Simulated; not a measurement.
AlAs in the zinc blende type, held in plane at the (110) lattices named and relaxed along the normal at PBE; compressive side. Left out are strains over 5 %, unequal in-plane strains and gaps under 0.1 eV.

The numbers are results of PBE (plane waves to 420 eV, PAW), not measurements. No spin–orbit coupling; with elements this heavy it can move edges by tenths of an eV.

```tsv
in-plane lattice of	in-plane strain (%)	PBE gap (eV)
ZnS	-4.970	0.56
Si	-4.490	0.68
GaP	-3.870	withheld
GaAs -3 %	-2.680	1.09
GaAs -2 %	-1.670	1.28
BeTe	-1.130	1.37
```

### Question
Fit y = a + b x to the rows shown by least squares, with x the second column and y the third, and predict the withheld row.

### Answer
The fit gives a = 1.631 and b = 0.212, with a root-mean-square miss of 0.017 on the rows shown. At x = -3.870 it predicts 0.81; the run gives 0.84, a miss of -0.03.
